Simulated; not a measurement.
Base system: BeTe in the zinc blende structure (space group F-43m, No. 216; a = 5.6568 Å). Axes: x, y, z lie along the cube axes.

Structures relaxed with r2SCAN (PAW, without spin-orbit coupling).

Base:

Simulated powder pattern, Cu Kα1, λ = 1.54056 Å (kinematic, ideal powder, no thermal factors, no anomalous dispersion; the 10 strongest lines at most, above 2 %, up to 2θ = 90°):

```json
[
 {"2θ (°)": "27.28", "I/Imax (%)": "100", "hkl": "(111)"},
 {"2θ (°)": "31.61", "I/Imax (%)": "46", "hkl": "(200)"},
 {"2θ (°)": "45.31", "I/Imax (%)": "41", "hkl": "(220)"},
 {"2θ (°)": "53.70", "I/Imax (%)": "45", "hkl": "(311)"},
 {"2θ (°)": "56.29", "I/Imax (%)": "12", "hkl": "(222)"},
 {"2θ (°)": "66.00", "I/Imax (%)": "6.5", "hkl": "(400)"},
 {"2θ (°)": "72.82", "I/Imax (%)": "18", "hkl": "(331)"},
 {"2θ (°)": "75.03", "I/Imax (%)": "15", "hkl": "(420)"},
 {"2θ (°)": "83.69", "I/Imax (%)": "14", "hkl": "(422)"}
]
```

After one change:

Simulated powder pattern, Cu Kα1, λ = 1.54056 Å (kinematic, ideal powder, no thermal factors, no anomalous dispersion; the 10 strongest lines at most, above 2 %, up to 2θ = 90°):

| 2θ (°) | I/Imax (%) |
|---|---|
| 27.12 | 100 |
| 31.13 | 31 |
| 31.98 | 15 |
| 44.60 | 14 |
| 45.23 | 27 |
| 52.98 | 31 |
| 54.09 | 14 |
| 55.93 | 12 |
| 72.63 | 12 |
| 82.63 | 9.3 |

**Question.** Which of these changes matches the shifts?
A. biaxial strain +2.00 %, plane normal [001], relaxed out of plane
B. biaxial strain +0.50 %, plane normal [001], relaxed out of plane
C. biaxial strain +1.50 %, plane normal [001], relaxed out of plane
D. biaxial strain +3.00 %, plane normal [001], relaxed out of plane

**Answer.** C, biaxial strain +1.50 %, plane normal [001], relaxed out of plane. Its volume per atom is 23.05 Å³ against 22.63 Å³, and its space group is I-4m2 (No. 119).

Stability against distortions was not tested.
